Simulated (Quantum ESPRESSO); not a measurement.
Worked example: self-consistent single point of BaTe (Fm-3m, 2 atoms in the cell) in Quantum ESPRESSO

Method of the run: PBE, PSlibrary ultrasoft (PBE) pseudopotentials (plane waves; Quantum ESPRESSO).

Input:

```fortran
&control
 calculation = 'scf'
 prefix = 'pwscf'
 outdir = './out'
 pseudo_dir = './'
 tprnfor = .true.
 tstress = .true.
/
&system
 ibrav = 0
 nat = 2
 ntyp = 2
 ecutwfc = 45
 ecutrho = 270
 occupations = 'smearing'
 smearing = 'fermi-dirac'
 degauss = 0.0036749
/
&electrons
 conv_thr = 1.0d-10
/
ATOMIC_SPECIES
Ba   137.3270  Ba.pbe-spn-rrkjus_psl.1.0.0.UPF
Te   127.6000  Te.pbe-n-rrkjus_psl.1.0.0.UPF
ATOMIC_POSITIONS angstrom
Ba    0.0000000000    0.0000000000    0.0000000000
Te    3.4665770000    3.4665770000    3.4665770000
K_POINTS automatic
6 6 6  0 0 0
CELL_PARAMETERS bohr
   0.0000000000     6.5508811199     6.5508811199
   6.5508811199     0.0000000000     6.5508811199
   6.5508811199     6.5508811199     0.0000000000
```

Log, with long lists cut:

```
     file Ba.pbe-spn-rrkjus_psl.1.0.0.UPF: wavefunction(s)  5S 6S renormalized
     file Te.pbe-n-rrkjus_psl.1.0.0.UPF: wavefunction(s)  5S renormalized
     Message from routine setup:
     using ibrav=0 with symmetry is DISCOURAGED, use correct ibrav instead
     G-vector sticks info
     --------------------
     sticks:   dense  smooth     PW     G-vecs:    dense   smooth      PW
     Sum        1597    1069    313                42087    22995    3719

     bravais-lattice index     =            0
     lattice parameter (alat)  =       9.2643  a.u.
     unit-cell volume          =     562.2496 (a.u.)^3
     number of atoms/cell      =            2
     number of atomic types    =            2
     number of electrons       =        16.00
     number of Kohn-Sham states=           12
     kinetic-energy cutoff     =      45.0000  Ry
     charge density cutoff     =     270.0000  Ry
     scf convergence threshold =      1.0E-10
     mixing beta               =       0.7000
     number of iterations used =            8  plain     mixing
     Exchange-correlation= PBE
                           (   1   4   3   4   0   0   0)

     crystal axes: (cart. coord. in units of alat)
               a(1) = (   0.000000   0.707107   0.707107 )
               a(2) = (   0.707107   0.000000   0.707107 )
               a(3) = (   0.707107   0.707107   0.000000 )

     reciprocal axes: (cart. coord. in units 2 pi/alat)
               b(1) = ( -0.707107  0.707107  0.707107 )
               b(2) = (  0.707107 -0.707107  0.707107 )
               b(3) = (  0.707107  0.707107 -0.707107 )

     ./Ba.pbe-spn-rrkjus_psl.1.0.0.UPF
     Pseudo is Ultrasoft + core correction, Zval = 10.0
     Using radial grid of 1251 points,  7 beta functions with:
     Q(r) pseudized with 0 coefficients

     ./Te.pbe-n-rrkjus_psl.1.0.0.UPF
     Pseudo is Ultrasoft + core correction, Zval =  6.0
     Using radial grid of 1245 points,  6 beta functions with:
     Q(r) pseudized with 0 coefficients

     atomic species   valence    mass     pseudopotential
     Ba               10.00   137.32700     Ba( 1.00)
     Te                6.00   127.60000     Te( 1.00)

     48 Sym. Ops., with inversion, found

   Cartesian axes

     site n.     atom                  positions (alat units)
         1        Ba     tau(   1) = (   0.0000000   0.0000000   0.0000000  )
         2        Te     tau(   2) = (   0.7071068   0.7071068   0.7071068  )

     number of k points=    16  Fermi-Dirac smearing, width (Ry)=  0.0037
                       cart. coord. in units 2pi/alat
        k(    1) = (   0.0000000   0.0000000   0.0000000), wk =   0.0092593
        k(    2) = (   0.1178511   0.1178511  -0.1178511), wk =   0.0740741
        k(    3) = (   0.2357023   0.2357023  -0.2357023), wk =   0.0740741
   [... 13 lines left out ...]

     Dense  grid:    42087 G-vectors     FFT dimensions: (  50,  50,  50)

     Smooth grid:    22995 G-vectors     FFT dimensions: (  40,  40,  40)

     Initial potential from superposition of free atoms

     starting charge      15.9832, renormalised to      16.0000

     Self-consistent Calculation

     iteration #  1     ecut=    45.00 Ry     beta= 0.70
     Davidson diagonalization with overlap
     ethr =  1.00E-02,  avg # of iterations =  6.7

     Threshold (ethr) on eigenvalues was too large:
     Diagonalizing with lowered threshold

     Davidson diagonalization with overlap
     ethr =  2.63E-04,  avg # of iterations =  5.2

     total energy              =     -91.51371046 Ry
     estimated scf accuracy    <       0.03916377 Ry

     iteration #  2     ecut=    45.00 Ry     beta= 0.70
     Davidson diagonalization with overlap
     ethr =  2.45E-04,  avg # of iterations =  2.4

     total energy              =     -91.52164997 Ry
     estimated scf accuracy    <       0.00681963 Ry

     iteration #  3     ecut=    45.00 Ry     beta= 0.70
     Davidson diagonalization with overlap
     ethr =  4.26E-05,  avg # of iterations =  5.4

     total energy              =     -91.52343374 Ry
     estimated scf accuracy    <       0.00033120 Ry

   [... 5 blocks of this kind left out ...]

     iteration #  9     ecut=    45.00 Ry     beta= 0.70
     Davidson diagonalization with overlap
     ethr =  4.63E-12,  avg # of iterations =  4.4

     total energy              =     -91.52347753 Ry
     estimated scf accuracy    <          1.5E-09 Ry

     iteration # 10     ecut=    45.00 Ry     beta= 0.70
     Davidson diagonalization with overlap
     ethr =  4.63E-12,  avg # of iterations =  2.0

     End of self-consistent calculation

          k = 0.0000 0.0000 0.0000 (  2837 PWs)   bands (ev):

   -21.2942  -6.4439  -6.4439  -6.4439  -3.9502   5.6380   5.6380   5.6380
     8.5624   8.5624   8.5624   8.6745

          k = 0.1179 0.1179-0.1179 (  2836 PWs)   bands (ev):

   -21.2904  -6.5855  -6.4472  -6.4472  -3.7323   4.8182   5.2446   5.2446
     8.6205   8.9097   8.9097   9.7647

   [... 14 blocks of this kind left out ...]

     the Fermi energy is     6.3740 ev

!    total energy              =     -91.52347753 Ry
     estimated scf accuracy    <          8.6E-11 Ry
     smearing contrib. (-TS)   =      -0.00000000 Ry
     internal energy E=F+TS    =     -91.52347753 Ry

     The total energy is F=E-TS. E is the sum of the following terms:
     one-electron contribution =      -6.02698253 Ry
     hartree contribution      =       9.01634682 Ry
     xc contribution           =     -36.93973261 Ry
     ewald contribution        =     -57.57310921 Ry

     convergence has been achieved in  10 iterations

     Forces acting on atoms (cartesian axes, Ry/au):

     atom    1 type  1   force =     0.00000000    0.00000000    0.00000000
     atom    2 type  2   force =     0.00000000   -0.00000000    0.00000000

     Total force =     0.000000     Total SCF correction =     0.000000

          total   stress  (Ry/bohr**3)                   (kbar)     P=       20.29
   0.00013796   0.00000000   0.00000000           20.29        0.00        0.00
   0.00000000   0.00013796   0.00000000            0.00       20.29        0.00
   0.00000000   0.00000000   0.00013796            0.00        0.00       20.29

   JOB DONE.
```

The run converged in 10 iterations.

The starting cell comes from a database of computed structures (which also holds hypothetical and non-ambient phases and stackings), without a prior relaxation at this level. Its lattice was rescaled by a random factor within 2.5 % of one.
